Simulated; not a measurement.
```
CELL_PARAMETERS angstrom
      3.12838     0.00000     0.00000
      0.00000     4.41669     0.00000
      0.00000     0.00000    22.01028
ATOMIC_POSITIONS crystal
  Zn 0.00000 0.00000 0.00177
  O  0.00000 0.50000 0.99702
  Zn 0.50000 0.50000 0.06979
  O  0.50000 0.00000 0.07169
  Zn 0.00000 0.00000 0.13855
  O  0.00000 0.50000 0.13664
  Zn 0.50000 0.50000 0.20656
  O  0.50000 0.00000 0.21132
  Nb 0.00000 0.00000 0.28856
  N  0.00000 0.50000 0.27528
  Nb 0.50000 0.50000 0.34672
  N  0.50000 0.00000 0.35800
  Nb 0.00000 0.00000 0.43034
  N  0.00000 0.50000 0.41912
  Nb 0.50000 0.50000 0.48933
  N  0.50000 0.00000 0.50112
  Nb 0.00000 0.00000 0.57444
  N  0.00000 0.50000 0.56283
  Nb 0.50000 0.50000 0.63390
  N  0.50000 0.00000 0.64550
  Nb 0.00000 0.00000 0.71900
  N  0.00000 0.50000 0.70722
  Nb 0.50000 0.50000 0.77799
  N  0.50000 0.00000 0.78921
  Nb 0.00000 0.00000 0.86161
  N  0.00000 0.50000 0.85033
  Nb 0.50000 0.50000 0.91977
  N  0.50000 0.00000 0.93305
```

These are PBE (plane waves to 420 eV, PAW) values and carry that method's errors. Scalar-relativistic, without spin–orbit coupling; the runs are not spin-polarised. Its k-point mesh 12×8×2, Fermi–Dirac width 0.05 eV.

Q: This cell holds two materials in layers. Name them, and give its main results.

A: A (110) superlattice of 4 layers of ZnO and 10 of NbN (both started in the rock salt type), in-plane lattice that of NbN; the cell holds Zn4O4Nb10N10 (rock salt need not be the stable form of either; on relaxing, the Nb planes moved into pairs along the normal, so the NbN layer is no longer true rock salt); the substrate's cell, relaxed on its own mesh, departs from cubic by 0.2 %.
```
Item                                                                                                                                                                                  Value
----------------------------------------------------------------------  -------------------------------------------------------------------------------------------------------------------
strain of bulk ZnO held on this lattice, in plane and along the normal                                                                                      +2.18 and +2.00 %, then -1.73 %
band offsets                                                            not given, since the middle of a layer isn't like its bulk (the NbN planes rumple and pair)
```
